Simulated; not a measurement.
Base system: ZnO in the wurtzite structure (space group P6_3mc, No. 186; a = 3.230 Å, c = 5.215 Å).

Now apply this change: S replaces 75.0 % of the O, ordered in a cell of 8 atoms (starting symmetry Cm) and fully relaxed.

The other end (x = 1) is ZnS in the wurtzite structure (space group P6_3mc, No. 186): 19.23 Å³/atom, gap 2.15 eV (both with PBEsol, which underestimates gaps).

Levels (PAW): PBEsol (420 eV, without spin-orbit coupling); r2SCAN (500 eV, no spin-orbit coupling); HSE06 (420 eV, no spin-orbit coupling).

One geometry, relaxed with PBEsol, under each level:

```json
[
 {"level": "PBEsol", "band gap": "0.69 eV", "pressure": "0.00 GPa"},
 {"level": "r2SCAN", "band gap": "1.22 eV", "pressure": "1.38 GPa"},
 {"level": "HSE06", "band gap": "1.98 eV", "pressure": "–"}
]
```

Single points use the geometry relaxed with PBEsol. Their cutoffs differ, which shifts pressures a little. Each cell is one ordered arrangement of few atoms, which overstates ordering effects compared with a random alloy. No phonon test of stability was made.
